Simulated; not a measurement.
Consider ZnSnP2 in the chalcopyrite structure (space group I-42d, No. 122).

```xyz
8
Lattice="-2.8512 2.8512 5.7180 2.8512 -2.8512 5.7180 2.8512 2.8512 -5.7180" Properties=species:S:1:pos:R:3 pbc="T T T"
Zn     0.0000     2.8512     2.8590
Zn     0.0000     0.0000     0.0000
Sn     2.8512     0.0000     2.8590
Sn     0.0000     0.0000     5.7180
P      1.4256     1.2986    -1.4295
P      1.4256     1.5526     4.2885
P      1.5526    -1.4256     7.1475
P      1.2986     4.2768     1.4295
```

Cartesian axes are those of the cell as printed.

All numbers come from PBE (PAW; 420 eV plane waves; no spin-orbit coupling), earlier PAW set.

Modification: a pure shear with ε_xy = ε_yx = 0.0350, atoms relaxed at fixed cell.

Q: Predict the stress tensor and what it implies for the stiffness.

A: Stress of the strained cell less that of the base (GPa, compression positive):
```
   0.20   -3.54    0.00
  -3.54    0.20    0.00
   0.00    0.00   -0.01
```

Then −Δσ/γ with γ = 2ε = 0.0700 gives secant stiffness values (nonlinear terms included at this strain): C66 ≈ 51 GPa.

As a check, the harmonic strain energy −½ V₀ Δσ:ε is 18 meV/atom; the computed energy rise is 18 meV/atom.

Stability against distortions was not tested.
